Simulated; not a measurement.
## What biaxial strain −3.00 %, plane normal [001], relaxed out of plane does to Ag

Take Ag in the fcc (Cu type) structure (space group Fm-3m, No. 225; a = 4.1483 Å; relaxed with 0.1 eV smearing) as the base. Axes: x, y, z lie along the cube axes.

Now apply this change: compressive biaxial strain of 3.00 % in the plane normal to [001], as in epitaxy on a mismatched substrate; the out-of-plane cell vector and the atoms relax.

All numbers come from PBE, scalar-relativistic without spin-orbit coupling. Settings: 27×27×27 k-points, 0.1 eV Fermi–Dirac smearing.

```json
[
 {"quantity": "volume per atom", "base": "17.85 Å³", "changed": "17.52 Å³", "shift": "-0.33 Å³"},
 {"quantity": "space group", "base": "Fm-3m (No. 225)", "changed": "I4/mmm (No. 139)", "shift": "–"},
 {"quantity": "shortest interatomic distance", "base": "2.933 Å", "changed": "2.845 Å", "shift": "-0.088 Å"},
 {"quantity": "energy relative to the base (free energy F)", "base": "0 meV/atom", "changed": "+8.9 meV/atom", "shift": "+8.9 meV/atom"},
 {"quantity": "pressure (mean of the normal stresses, compression positive)", "base": "0.0 GPa", "changed": "2.0 GPa", "shift": "+2.0 GPa"},
 {"quantity": "band gap", "base": "zero", "changed": "zero", "shift": "–"},
 {"quantity": "out-of-plane strain", "base": "–", "changed": "+4.32 %", "shift": "–"},
 {"quantity": "ratio −ε⊥/ε∥", "base": "–", "changed": "1.44", "shift": "–"},
 {"quantity": "mean in-plane stress (compression positive)", "base": "–", "changed": "+3.0 GPa", "shift": "–"}
]
```

Final structure (turned so that z lies along the plane normal):

```
Ag
1.0
    2.84531     0.00000     0.00000
    0.00000     2.84531     0.00000
    1.42266    -1.42266     2.16382
Ag
1
Direct
  0.00000   0.00000   0.00000
```

Whether these cells are dynamically stable was not tested.
